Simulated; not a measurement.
Registries of Hf-slab on GaN-ML (the planes next to the gap being Ga/N below and Hf above; GaN-ML a predicted or substrate-bound sheet, here free; layers strained to one cell); energies are over the lowest registry tried, which need not be among these:

A. antiparallel, shifted by (2/3,1/3), started at 3.1 Å; facing Hf atop Ga
B. antiparallel, no shift, started at 3.1 Å; facing Hf atop N
C. parallel, shifted by (2/3,1/3), started at 3.1 Å; facing atoms over hollows or bridges

Computed with PBE+D3(BJ) (plane waves to 420 eV, PAW). No spin–orbit coupling. A dipole correction is on.

Q: Order them by energy over the lowest registry, lowest first.

A: B (4.2 meV/Å²), C (78.1 meV/Å²), A (106.3 meV/Å²)
